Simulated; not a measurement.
**ZnGeP2: response to strain**

The parent structure is ZnGeP₂ in the chalcopyrite structure (space group I-42d, No. 122; a = 5.374 Å, c = 10.625 Å). Axes: x, y, z lie along a, b, c of the conventional cell.

Strains are applied to the cell and any free atomic positions relax.

Method: LDA, PAW, 420 eV (without spin-orbit coupling).

| change | shortest interatomic distance | smallest direct gap | electron mass |
|---|---|---|---|
| base | 2.317 Å | 1.18 eV | – |
| uniaxial strain ε_zz = +0.75 % | 2.323 Å | 1.26 eV | 0.94 mₑ along x, 0.26 mₑ across (off the special points) |
| uniaxial strain ε_zz = +1.50 % | 2.328 Å | 1.32 eV | 0.92 mₑ along x, 0.26 mₑ across (off the special points) |
| uniaxial strain ε_zz = +2.25 % | 2.334 Å | 1.28 eV | 0.91 mₑ along x, 0.26 mₑ across (off the special points) |
| uniaxial strain ε_zz = +3.00 % | 2.340 Å | 1.20 eV | 0.91 mₑ along x, 0.26 mₑ across (off the special points) |

Effective masses come from finite differences of ±0.01 Å⁻¹. Stability against distortions was not tested.
